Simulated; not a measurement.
The program is run on InN (F-43m, 2 atoms in the cell), and the run fails. The aim is a self-consistent single point with DFT, PBE, plane waves, PAW files.

Cell that was meant: a = 3.5896 Å, b = 3.5896 Å, c = 3.5896 Å, α = 60.00°, β = 60.00°, γ = 60.00°.

Part of the input:

Input:
```yaml
  pseudopotentials: { paw: { folder: ./paw }, kind: paw }
scf:
  occupations: { method: cold, width: 0.272 }
  max_iter: 4
output:
  forces: true
  eigenvalues: true
```

Output (repeated stretches shortened):

```
SCF iter   1: F=—  HF=-5982.135674 eV  |F-HF|=—  |Δ(HF+E_count)|=         —  Δρ=6.70e-2  dr2=2.01e0  ethr=3.10e-3  ⟨swp⟩=4.8  Hψ=8208  notcnv=0
all-band conjugate gradients solve this SCF's bands
preconditioner: auto → none
SCF iter   2: F=—  HF=-5981.704639 eV  |F-HF|=—  |Δ(HF+E_count)|=   4.09e-1  S|Δr|=   2.27e-2  Δρ=2.72e-2  dr2=3.38e-1  ethr=3.10e-3  ⟨swp⟩=4.4  Hψ=12048  notcnv=0
   [... lines left out ...]
Error: did not converge after 4 iterations: dr2 = 1.15e-4 (threshold 1.00e-7), under the density mixer `msr1`, which `scf.mixing.algorithm: auto` chose by the deck's other keys (type `scf.mixing.algorithm: msr1` to keep it); raise `scf.max_iter`, which need not help a stalled SCF, or adjust the mixing (`scf.mixing`) or, under a smearing, its width (`scf.occupations.width`, in either direction: another width is another result); this SCF holds its density and magnetisation to the symmetry operations that it keeps, and cannot end on a state that breaks one of them: if the state sought breaks one, re-run with `crystal.symmetry.detect: false`, without `crystal.symmetry.time_reversal: [...]
```

Task: What is wrong, and how is it fixed?

Result: The fault is an iteration limit that is too low. The loop is cut before its threshold is met, so whatever is printed at the end is not self-consistent. To fix it, raise the limit, or leave it to the default. The run ended unconverged after 4 iterations.

An input that runs soundly differs in these lines (not the only fix; some lines may just follow from the change or write a value another way):
```diff
-  max_iter: 4
```

With that input, the run converged in 14 iterations: free energy E − TS (on the zero of these files) -5981.6679 eV; top of the valence band (on the code's own zero) 8.79 eV; gap on the k-point mesh 0.00 eV; pressure -1.88 GPa (DFT, PBE, plane waves, PAW files).

On the sound input: the starting cell comes from a database of computed structures (which also holds hypothetical and non-ambient phases and stackings), without a prior relaxation at this level. Its lattice was rescaled by a random factor within 2.5 % of one. The program's pressure includes its estimate of the finite-basis (Pulay) stress.
